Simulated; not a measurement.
Consider the energy of configuration A over configuration B. The value is E(A) − E(B). Both cells stack cubic (diamond) silicon on hexagonal (lonsdaleite) silicon along c, without vacuum, and one As replaces a Si: at the boundary of the two stackings in A, inside the cubic part in B.

Cell A: a periodic stack of composition Si95As, 2.32 g/cm³, strained in plane, with a, b and their angle held at those of Si (diamond, Fd-3m); spin state with PBE: no moments, k-point mesh 3×3×1.
```
CELL_PARAMETERS angstrom
      7.73573     0.00000     0.00000
     -3.86787     6.69934     0.00000
      0.00000     0.00000    37.82450
ATOMIC_POSITIONS crystal
  Si 0.00000 0.00000 0.00086
  Si 0.00000 0.00000 0.06331
  Si 0.16666 0.33331 0.08393
  Si 0.16666 0.33333 0.14642
  Si 0.33338 0.16669 0.16705
  Si 0.33336 0.16668 0.22954
  Si 0.00000 0.00000 0.25011
  Si 0.00000 0.00000 0.31257
  Si 0.16655 0.33310 0.33311
  Si 0.16688 0.33377 0.39558
  Si 0.33340 0.16670 0.41579
  Si 0.34669 0.17335 0.47803
  As 0.00000 0.00000 0.49818
  Si 0.00000 0.00000 0.56295
  Si 0.33406 0.16703 0.58229
  Si 0.33253 0.16626 0.64528
  Si 0.00000 0.00000 0.66608
  Si 0.00000 0.00000 0.72896
  Si 0.33334 0.16667 0.74967
  Si 0.33330 0.16665 0.81261
  Si 0.00000 0.00000 0.83343
  Si 0.00000 0.00000 0.89634
  Si 0.33335 0.16667 0.91715
  Si 0.33333 0.16666 0.98013
  Si 0.00000 0.50000 0.00086
  Si 0.00000 0.50000 0.06332
  Si 0.16666 0.83334 0.08393
  Si 0.16666 0.83334 0.14642
  Si 0.33333 0.66667 0.16703
  Si 0.33333 0.66667 0.22952
  Si 0.00009 0.50005 0.25015
  Si 0.00004 0.50002 0.31264
  Si 0.16655 0.83345 0.33311
  Si 0.16688 0.83312 0.39558
  Si 0.33333 0.66667 0.41602
  Si 0.33333 0.66667 0.47826
  Si 0.00259 0.50129 0.49962
  Si 0.00089 0.50045 0.56215
  Si 0.33333 0.66667 0.58276
  Si 0.33333 0.66667 0.64546
  Si 0.99981 0.49990 0.66593
  Si 0.99990 0.49995 0.72887
  Si 0.33333 0.66667 0.74961
  Si 0.33333 0.66667 0.81256
  Si 0.00009 0.50004 0.83341
  Si 0.00006 0.50003 0.89633
  Si 0.33333 0.66667 0.91717
  Si 0.33333 0.66667 0.98014
  Si 0.50000 0.00000 0.00086
  Si 0.50000 0.00000 0.06332
  Si 0.66667 0.33333 0.08393
  Si 0.66667 0.33333 0.14641
  Si 0.83331 0.16669 0.16705
  Si 0.83332 0.16668 0.22954
  Si 0.49995 0.99991 0.25015
  Si 0.49998 0.99996 0.31264
  Si 0.66667 0.33333 0.33315
  Si 0.66667 0.33333 0.39567
  Si 0.83330 0.16670 0.41579
  Si 0.82665 0.17335 0.47803
  Si 0.49871 0.99741 0.49962
  Si 0.49955 0.99911 0.56215
  Si 0.83297 0.16703 0.58229
  Si 0.83374 0.16626 0.64528
  Si 0.50010 0.00019 0.66593
  Si 0.50005 0.00010 0.72887
  Si 0.83333 0.16667 0.74967
  Si 0.83335 0.16665 0.81261
  Si 0.49996 0.99991 0.83341
  Si 0.49997 0.99994 0.89633
  Si 0.83333 0.16667 0.91715
  Si 0.83334 0.16666 0.98013
  Si 0.50000 0.50000 0.00086
  Si 0.50000 0.50000 0.06332
  Si 0.66669 0.83334 0.08393
  Si 0.66667 0.83334 0.14642
  Si 0.83331 0.66662 0.16705
  Si 0.83332 0.66664 0.22954
  Si 0.49995 0.50005 0.25015
  Si 0.49998 0.50002 0.31264
  Si 0.66690 0.83345 0.33311
  Si 0.66623 0.83312 0.39558
  Si 0.83330 0.66660 0.41579
  Si 0.82665 0.65331 0.47803
  Si 0.49871 0.50129 0.49962
  Si 0.49955 0.50045 0.56215
  Si 0.83297 0.66594 0.58229
  Si 0.83374 0.66747 0.64528
  Si 0.50010 0.49990 0.66593
  Si 0.50005 0.49995 0.72887
  Si 0.83333 0.66666 0.74967
  Si 0.83335 0.66670 0.81261
  Si 0.49996 0.50004 0.83341
  Si 0.49997 0.50003 0.89633
  Si 0.83333 0.66665 0.91715
  Si 0.83334 0.66667 0.98013
```

Cell B: a periodic stack of composition Si95As, 2.32 g/cm³, strained in plane, with a, b and their angle held at those of Si (diamond, Fd-3m); spin state with PBE: no moments, k-point mesh 3×3×1.
```
CELL_PARAMETERS angstrom
      7.73573     0.00000     0.00000
     -3.86787     6.69934     0.00000
      0.00000     0.00000    37.82540
ATOMIC_POSITIONS crystal
  Si 0.00011 0.00005 0.00102
  Si 0.99932 0.99966 0.06345
  Si 0.16666 0.33334 0.08357
  Si 0.15991 0.34009 0.14576
  As 0.33333 0.16667 0.16607
  Si 0.33333 0.16667 0.23043
  Si 0.99912 0.99956 0.24962
  Si 0.00078 0.00039 0.31212
  Si 0.16658 0.33342 0.33268
  Si 0.16674 0.33326 0.39514
  Si 0.33333 0.16667 0.41573
  Si 0.33333 0.16667 0.47813
  Si 0.00003 0.00002 0.49879
  Si 0.00002 0.00001 0.56176
  Si 0.33333 0.16667 0.58256
  Si 0.33333 0.16667 0.64548
  Si 0.99999 0.00000 0.66631
  Si 0.00000 0.00000 0.72925
  Si 0.33333 0.16667 0.75007
  Si 0.33333 0.16667 0.81301
  Si 0.00007 0.00003 0.83384
  Si 0.00007 0.00003 0.89677
  Si 0.33333 0.16667 0.91751
  Si 0.33333 0.16667 0.98044
  Si 0.00000 0.50000 0.00103
  Si 0.00000 0.50000 0.06349
  Si 0.16666 0.83332 0.08357
  Si 0.15991 0.81981 0.14576
  Si 0.33555 0.66778 0.16741
  Si 0.33252 0.66626 0.22954
  Si 0.00000 0.50000 0.25004
  Si 0.00000 0.50000 0.31234
  Si 0.16658 0.83317 0.33268
  Si 0.16674 0.83349 0.39514
  Si 0.33362 0.66681 0.41560
  Si 0.33347 0.66674 0.47806
  Si 0.00000 0.50000 0.49871
  Si 0.00000 0.50000 0.56170
  Si 0.33326 0.66663 0.58255
  Si 0.33327 0.66664 0.64548
  Si 0.00000 0.50000 0.66632
  Si 0.00000 0.50000 0.72926
  Si 0.33332 0.66666 0.75008
  Si 0.33334 0.66667 0.81302
  Si 0.00000 0.50000 0.83382
  Si 0.00000 0.50000 0.89673
  Si 0.33320 0.66660 0.91751
  Si 0.33329 0.66664 0.98048
  Si 0.49995 0.00005 0.00102
  Si 0.50034 0.99966 0.06345
  Si 0.66668 0.33334 0.08357
  Si 0.68019 0.34009 0.14576
  Si 0.83222 0.16445 0.16741
  Si 0.83374 0.16748 0.22954
  Si 0.50044 0.99956 0.24962
  Si 0.49961 0.00039 0.31212
  Si 0.66683 0.33342 0.33268
  Si 0.66651 0.33326 0.39514
  Si 0.83319 0.16638 0.41560
  Si 0.83326 0.16653 0.47806
  Si 0.49998 0.00002 0.49879
  Si 0.49999 0.00001 0.56176
  Si 0.83337 0.16674 0.58255
  Si 0.83336 0.16673 0.64548
  Si 0.50000 0.00000 0.66631
  Si 0.50000 0.00000 0.72925
  Si 0.83334 0.16668 0.75008
  Si 0.83333 0.16666 0.81302
  Si 0.49997 0.00003 0.83384
  Si 0.49997 0.00003 0.89677
  Si 0.83340 0.16680 0.91751
  Si 0.83336 0.16671 0.98048
  Si 0.49995 0.49989 0.00102
  Si 0.50034 0.50068 0.06345
  Si 0.66667 0.83333 0.08401
  Si 0.66667 0.83333 0.14634
  Si 0.83222 0.66778 0.16741
  Si 0.83374 0.66626 0.22954
  Si 0.50044 0.50088 0.24962
  Si 0.49961 0.49922 0.31212
  Si 0.66667 0.83333 0.33240
  Si 0.66667 0.83333 0.39495
  Si 0.83319 0.66681 0.41560
  Si 0.83326 0.66674 0.47806
  Si 0.49998 0.49997 0.49879
  Si 0.49999 0.49998 0.56176
  Si 0.83337 0.66663 0.58255
  Si 0.83336 0.66664 0.64548
  Si 0.50000 0.50001 0.66631
  Si 0.50000 0.50000 0.72925
  Si 0.83334 0.66666 0.75008
  Si 0.83333 0.66667 0.81302
  Si 0.49997 0.49993 0.83384
  Si 0.49997 0.49993 0.89677
  Si 0.83340 0.66660 0.91751
  Si 0.83336 0.66664 0.98048
```

All numbers come from an electronic-structure code, plane waves with PAW, the program's default PAW set, cutoff 420 eV, 500 eV for r2SCAN. The structures are at rest with PBE, within the held lattices; other levels are single points on them. Neutral cells; Fermi-Dirac smearing of at most 0.05 eV in the solids, energies taken to zero width. The lattices are those relaxed with PBE or held as stated, so at other levels the solids can be strained, which adds to the spread. Larger cells are relaxed from a start prepared with the learned potential CHGNet, on a coarser mesh till forces fall under 0.03 eV/Å, which some starts already meet. A dispersion term (D3(BJ), or D4 for r2SCAN) was computed beside these levels and is taken off wherever the name lacks it. The PAW files were made for PBE and serve at the other functionals too. Space groups of crystals are read within 0.01 Å. Static lattices, no vibrational contributions. No structure search was made; lower ones may exist. No correction for cell size. Cell A has symmetry P3m1 within 0.02 Å and got no random move, so less symmetric positions, which may lie lower, weren't tried. Cell B has symmetry P3m1 within 0.02 Å and got no random move, so less symmetric positions, which may lie lower, weren't tried.

Give the value at the level r2SCAN.

-0.01 eV for A less B, too close to call.

List the value at the remaining levels and say how far they part.


```tsv
Functional	value (eV)	less r2SCAN
PBE	-0.02	-0.01
```

The levels shown span only 0.01 eV, too little to tell them apart.
